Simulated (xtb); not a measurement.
xtb 6.7.1, GFN2-xTB: CC[CH]CCC, charge 0, multiplicity 2, 19 atoms. The geometry is a generated start, not checked to be a minimum at this level.

```
Item                                                                                                            Value
------------------------  -------------------------------------------------------------------------------------------
method                                                                                                       GFN2-xTB
--acc                                                                                                     1 (default)
--etemp (K)                                                                                             300 (default)
detailed input (--input)  none: ANC optimiser, Lindh (1995) Hessian, microcycle=20, maxdispl=1.0, hlow=0.01 (default)
basis functions                                                                                                    37
valence electrons                                                                                                  37
```

```xyz
19

C     -2.7380     0.0669     0.1219
C     -1.7448    -0.4909    -0.9186
C     -0.3615    -0.0187    -0.6864
C      0.4939    -0.6265     0.3568
C      1.9889    -0.3733     0.1474
C      2.3905     1.0599     0.4782
H     -2.4410    -0.2397     1.1229
H     -2.7566     1.1528     0.0817
H     -3.7402    -0.3077    -0.0741
H     -1.7822    -1.5849    -0.8662
H     -2.0832    -0.1845    -1.9120
H     -0.0315     0.8814    -1.1740
H      0.2196    -0.2400     1.3531
H      0.2993    -1.7052     0.3920
H      2.2471    -0.5924    -0.8900
H      2.5572    -1.0561     0.7813
H      1.9334     1.7625    -0.2155
H      2.0763     1.3192     1.4875
H      3.4729     1.1770     0.4141
```

Charge 0 and multiplicity 2 are set for this test and not shown to be the ground state. GFN-xTB has no spin term: --uhf 1 sets the occupations alone.

The structure is relaxed from this start with --opt LEVEL for the levels crude, sloppy, loose, lax, normal, tight, vtight, extreme, once each. Up to the end of the extreme run atoms move by at most 1.2 Å along an axis.

Problem. Which level is enough to come within 1 meV of the tightest end point?

Solution. tight: 111 cycles against 114, ending 0.016 meV above.

| level | cycles | energy above the extreme run (meV) | gradient norm (eV/Å) |
|---|---|---|---|
| crude | 1 | 49 | 0.20 |
| sloppy | 1 | 49 | 0.20 |
| loose | 1 | 49 | 0.20 |
| lax | 6 | 45 | 0.056 |
| normal | 18 | 42 | 0.023 |
| tight | 111 | 0.016 | 0.0029 |
| vtight | 114 | under 0.01 | 0.0021 |
| extreme | 114 | — | 0.0021 |
